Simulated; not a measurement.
Electronic density of states of amorphous Si₃₀N₄₀Ru, density 3.12 g/cm³, on a 2×2×2 Γ-centred mesh with a Gaussian width of 0.1 eV; energies count from the Fermi level, whose place inside the gap is arbitrary. Cell and mesh are small, so fine structure isn't converged. These are PBE, scalar-relativistic without spin-orbit coupling (plane waves to 420 eV, PAW) values and carry that method's errors. Sampling: a 2×2×2 Γ-centred mesh; Fermi-Dirac width 0.01 eV; collinear spin, started from moments on atoms; no Hubbard U, moments started parallel, and no other order was tried (at the end a net moment of 2.0 μB). In the spin-polarised cell the level spacing at the Fermi energy can part levels of unlike spin. At PBE the levels at both edges of the gap are localised (band-tail or defect states), and the nearest spread-out levels lie 3.1 eV apart at the zone centre. The spacing at the Fermi energy is well above the smearing width, but it is a value of this one small cell.

A CHGNet melt-quench gave the starting glass, which DFT then relaxed. N atoms were pushed apart under 1.9 Å during the dynamics, to hinder bonds among them. The hot cell started wider than the set density and was brought back towards it in steps. It is the lowest in DFT energy of 2 quenches. It is a model cell: composition and starting density were chosen by hand, and all elements were melted together. No dispersion term was used. Its density started from a set value of 3.12 and ended at 3.12 g/cm³. The quench (nominally 300 K/ps over its main leg) was far faster than any real one, so the model tends to hold more defects than a real film. A cell of this size samples the disorder only roughly. The volume was held where the preparation left it, at a PBE pressure of 4.4 GPa. Stress components on the final sampling reach 8.3 GPa. On a 2×2×2 Γ-centred mesh force components of up to 0.23 eV/Å stay, since the relaxation ran on the zone centre alone.

```tsv
E - EF (eV)	states/(eV atom)
-12.00	0.00
-11.90	0.00
-11.80	0.00
-11.70	0.00
-11.60	0.01
-11.50	0.07
-11.40	0.17
-11.30	0.18
-11.20	0.14
-11.10	0.22
-11.00	0.25
-10.90	0.21
-10.80	0.23
-10.70	0.22
-10.60	0.23
-10.50	0.29
-10.40	0.27
-10.30	0.24
-10.20	0.23
-10.10	0.22
-10.00	0.24
-9.90	0.25
-9.80	0.25
-9.70	0.26
-9.60	0.23
-9.50	0.24
-9.40	0.29
-9.30	0.27
-9.20	0.23
-9.10	0.23
-9.00	0.24
-8.90	0.23
-8.80	0.21
-8.70	0.24
-8.60	0.25
-8.50	0.24
-8.40	0.26
-8.30	0.26
-8.20	0.33
-8.10	0.38
-8.00	0.34
-7.90	0.36
-7.80	0.36
-7.70	0.36
-7.60	0.40
-7.50	0.44
-7.40	0.40
-7.30	0.38
-7.20	0.40
-7.10	0.41
-7.00	0.43
-6.90	0.42
-6.80	0.38
-6.70	0.42
-6.60	0.49
-6.50	0.48
-6.40	0.47
-6.30	0.47
-6.20	0.47
-6.10	0.49
-6.00	0.48
-5.90	0.46
-5.80	0.44
-5.70	0.45
-5.60	0.50
-5.50	0.51
-5.40	0.50
-5.30	0.51
-5.20	0.46
-5.10	0.41
-5.00	0.41
-4.90	0.41
-4.80	0.36
-4.70	0.36
-4.60	0.35
-4.50	0.39
-4.40	0.41
-4.30	0.42
-4.20	0.42
-4.10	0.41
-4.00	0.42
-3.90	0.43
-3.80	0.42
-3.70	0.44
-3.60	0.48
-3.50	0.49
-3.40	0.47
-3.30	0.42
-3.20	0.33
-3.10	0.37
-3.00	0.43
-2.90	0.45
-2.80	0.42
-2.70	0.40
-2.60	0.40
-2.50	0.42
-2.40	0.40
-2.30	0.30
-2.20	0.21
-2.10	0.17
-2.00	0.13
-1.90	0.17
-1.80	0.18
-1.70	0.07
-1.60	0.04
-1.50	0.07
-1.40	0.08
-1.30	0.07
-1.20	0.03
-1.10	0.06
-1.00	0.10
-0.90	0.09
-0.80	0.07
-0.70	0.10
-0.60	0.12
-0.50	0.09
-0.40	0.07
-0.30	0.03
-0.20	0.06
-0.10	0.06
0.00	0.02
0.10	0.05
0.20	0.06
0.30	0.02
0.40	0.02
0.50	0.07
0.60	0.05
0.70	0.01
0.80	0.01
0.90	0.06
1.00	0.07
1.10	0.07
1.20	0.05
1.30	0.02
1.40	0.03
1.50	0.08
1.60	0.17
1.70	0.20
1.80	0.19
1.90	0.19
2.00	0.20
2.10	0.20
2.20	0.20
2.30	0.19
2.40	0.20
2.50	0.24
2.60	0.25
2.70	0.28
2.80	0.28
2.90	0.30
3.00	0.33
3.10	0.29
3.20	0.32
3.30	0.34
3.40	0.33
3.50	0.30
3.60	0.32
3.70	0.32
3.80	0.33
3.90	0.34
4.00	0.34
4.10	0.34
```

The level spacing at the Fermi energy on this mesh is 0.25 eV; the broadening fills part of it in the curve.
